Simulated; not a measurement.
System: fluorite SrF₂. Method: G0W0@PBE (plane waves, hard PAW, contour deformation).

The cell has the measured lattice parameters. Conventional cell: a = 5.7996 Å, b = 5.7996 Å, c = 5.7996 Å, α = 90.00°, β = 90.00°, γ = 90.00°.

The quasiparticle gap at Γ at a fixed k mesh 2×2×2:

| response cutoff | value (eV) |
|---|---|
| 250 eV, 804 empty bands | 10.439 |
| 300 eV, 1057 empty bands | 10.509 |
| 400 eV, 1628 empty bands | 10.593 |
| 500 eV, 2275 empty bands | 10.638 |

Question: Taking the value to converge with the response cutoff E as E^(−3/2), extrapolate from the last two rows.

Answer: With y = y∞ + c/w and weights w = 8000 and 11180 for the last two rows, y∞ = (w2 y2 − w1 y1)/(w2 − w1) = (11180 × 10.638 − 8000 × 10.593)/3180 = 10.751 eV, which lies 0.113 beyond the last row. Successive pairs of rows give 10.732, 10.749, 10.751. The limit also hangs on the law assumed, so its last digits aren't firm.

The other settings are not extrapolated, so this is the limit in one setting alone.

The smallest gap on this mesh is indirect, from the valence top at X to the conduction bottom at Γ: 10.52 eV at the 500 eV response cutoff.

Spin–orbit coupling is not included.
